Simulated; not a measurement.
The program is run on CdSe (P6_3mc, 12 atoms in the cell), and the run fails. The aim is a self-consistent single point with DFT, PBE, plane waves, PAW files.

Cell that was meant: a = 4.3144 Å, b = 4.3144 Å, c = 21.1706 Å, α = 90.00°, β = 90.00°, γ = 120.00°.

Part of the input:

Input:
```yaml
  xc: pbe
  pseudopotentials: { paw: { folder: ./paw }, kind: paw }
scf:
  self_checks: low
output:
  forces: true
  eigenvalues: true
```

Log, with long lists cut:

```
Error: YAML parse error: `scf.occupations.method` is required: fixed only where the cell keeps a band gap throughout the run, explicit beside scf.occupations.values (under evaluate: without them), else a smearing such as fermi_dirac (scf.occupations.width is optional; its entry in the input reference gives the default)
```

Q: From the messages shown, name the fault and mend the input.

A: The fault is no occupation method given. This program has no default for the filling of the bands. To fix it, state the occupation method. The program stopped before any SCF iteration.

An input that runs soundly differs in these lines (not the only fix; some lines may just follow from the change or write a value another way):
```diff
+  occupations: { method: methfessel_paxton, width: 0.136 eV }
```

With that input, the run converged in 9 iterations: free energy E − TS (on the zero of these files) -82349.1121 eV; gap on the k-point mesh 0.60 eV; pressure 2.25 GPa; largest force (vector length) 0.060 eV/Å (DFT, PBE, plane waves, PAW files).

On the sound input: the starting cell was generated: these elements placed on a structure prototype, without a prior relaxation; it need not be a known phase or ordering of this composition. Its lattice was rescaled by a random factor within 2.5 % of one. The program's pressure includes its estimate of the finite-basis (Pulay) stress.
